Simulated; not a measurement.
AlAs (R3m), PBEsol with spin-orbit coupling, rigid bands: Condition of this run: uniaxial stress along [111] of 2 GPa (compression positive) (the target of the relaxation). band gap 1.15 eV, N_c = 1.66e19 cm⁻³ and N_v = 9.05e18 cm⁻³ at 300 K, direction-averaged conductivity masses of 0.325 mₑ (electrons) and 0.401 mₑ (holes). Under this stress the holes are much lighter along [111] than across it, so estimates from the average mass are rough for any one direction. Take k_BT = 0.02585 eV.

Question: A film of it is 3 nm thick. Estimate the confinement energies in an infinite well.

Answer: ħ²π²/(2m t²) = 0.376 eV·nm²/(m/mₑ × t²) gives 129 meV for electrons and 104 meV for holes, so the gap would widen to about 1.38 eV. Finite barriers and nonparabolic bands lower this, and with several valleys or bands the heaviest mass along the normal sets the lowest level, not this average.

Question: What thermal injection velocity √(2k_BT/πm) limits a ballistic channel?

Answer: 9.44e6 cm/s for electrons and 8.50e6 cm/s for holes, a ratio of √(m_h/m_e) = 1.11, for dilute carriers.

Question: Find the intrinsic carrier density and the intrinsic Fermi level.

Answer: n_i = √(N_c N_v) exp(−E_g/2k_BT) = 1.23e19 × exp(−22.24) = 2.7e9 cm⁻³. The level lies (k_BT/2) ln(N_v/N_c) = -8 meV from mid-gap (positive towards the conduction band). Each 0.1 eV added to the gap lowers n_i by a factor of 6.9.

Rigid, parabolic bands with the computed gap; masses take one relaxation time for all states.
